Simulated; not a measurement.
Start from SrTe in the zinc blende structure (space group F-43m, No. 216; a = 7.470 Å; a hypothetical phase, not in the database extracts checked).

(Cell as relaxed with PBE.)

Levels (PAW): PBE (420 eV, no spin-orbit coupling); r2SCAN (500 eV, no SOC).

Each level relaxes its own structure.

```json
[
 {"quantity": "volume per atom", "PBE": "52.10 Å³", "r2SCAN": "51.65 Å³"},
 {"quantity": "lattice parameter a", "PBE": "7.470 Å", "r2SCAN": "7.448 Å"},
 {"quantity": "band gap", "PBE": "2.75 eV", "r2SCAN": "3.23 eV"},
 {"quantity": "gap character", "PBE": "indirect, X → Γ", "r2SCAN": "indirect, between X and U → Γ"},
 {"quantity": "electron mass", "PBE": "0.30 mₑ", "r2SCAN": "0.30 mₑ"}
]
```

PBE's volume per atom lies 0.443 Å³ above r2SCAN's (0.9 %); PBE's lattice parameter a lies 0.0212 Å above r2SCAN's (0.3 %); PBE's band gap lies 0.48 eV below r2SCAN's; both gaps are indirect with the conduction-band minimum at Γ, but the valence-band maximum lies at X with PBE and between X and U with r2SCAN; the two agree on the electron mass. Neither level is exact; r2SCAN is the comparison here, not a measurement.

Spin-orbit coupling, missing from the scalar runs, can matter with Te. Effective masses come from finite differences of ±0.01 Å⁻¹. Stability against distortions was not tested.
